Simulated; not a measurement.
The parent structure is Au in the fcc (Cu type) structure (space group Fm-3m, No. 225; a = 4.158 Å; relaxed with 0.1 eV smearing). Axes: x, y, z lie along the cube axes.

Level of theory: PBE, PAW, cutoff 420 eV, scalar-relativistic without spin-orbit coupling.

Strains are applied to the cell and any free atomic positions relax.

One change was made to it. Results:

```json
[
 {"quantity": "pressure (mean of the normal stresses, compression positive)", "base": "0.0 GPa", "after": "0.7 GPa"},
 {"quantity": "energy relative to the base (free energy F)", "base": "0 meV/atom", "after": "+0.2 meV/atom"}
]
```

**Question.** Which of these changes matches the shifts?
(A) uniaxial strain ε_zz = +1.50 %
(B) uniaxial strain ε_zz = +1.00 %
(C) uniaxial strain ε_zz = −2.00 %
(D) uniaxial strain ε_zz = −0.50 %

**Answer.** D, uniaxial strain ε_zz = −0.50 %. For comparison, the pressure in the other runs: uniaxial strain ε_zz = −2.00 % gives 3.0 GPa; uniaxial strain ε_zz = +1.00 % gives -1.3 GPa; uniaxial strain ε_zz = +1.50 % gives -2.0 GPa.

No phonon test of stability was made.
